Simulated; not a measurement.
Given:

```yaml
crystal:
  lattice:
    - [0.02433, 2.82948, 2.82948]
    - [2.82948, 0.02433, 2.82948]
    - [2.85381, 2.85381, 0.00000]
  atoms:
    - { symbol: Ga, position: [0.00120, 0.00120, 0.99880] }
    - { symbol: As, position: [0.24880, 0.24880, 0.25120] }
```

No spin polarisation.

Computed with PBEsol, no spin-orbit coupling. Γ-centred 10×10×10 mesh, Fermi–Dirac width 0.05 eV.

Task: Predict the pressure (mean of the normal stresses, compression positive).

Result: 0.01 GPa.

Task: Estimate the space group.

Result: Imm2 (No. 44).

The cells carry an imposed strain or load. Stability against distortions was not tested. The cell was made from GaAs in the zinc blende structure (space group F-43m, No. 216) by this change: tensor shear ε_xy = +0.86 %.
